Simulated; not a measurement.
The structure below was relaxed with the program, r2SCAN, PAW, cutoff 500 eV, no spin-orbit coupling, at pressure 3 GPa.

Space group Pnnm (No. 58); a = 4.403 Å, b = 5.369 Å, c = 3.358 Å, α = β = γ = 90.00°

| atom | site | symmetry | x | y | z |
|---|---|---|---|---|---|
| Fe | 2a | ..2/m | 0.0000 | 0.0000 | 0.0000 |
| S | 4g | ..m | 0.2009 | 0.3777 | 0.0000 |

Task: Write out a cell with all atoms.

Result: 
```
FeS2
1.0
    4.40299     0.00000     0.00000
    0.00000     5.36934     0.00000
    0.00000     0.00000     3.35762
Fe S
2 4
Direct
  0.00000   0.00000   0.00000
  0.50000   0.50000   0.50000
  0.20088   0.37765   0.00000
  0.70088   0.12235   0.50000
  0.29912   0.87765   0.50000
  0.79912   0.62235   0.00000
```
This is the conventional cell.

Load acts through the strain it causes; cell and atoms are relaxed under it. Stability against distortions was not tested. All final runs are without spin polarisation. The cell was made from FeS₂ (space group Pnnm, No. 58; non-magnetic) by this change: pressure 3 GPa.
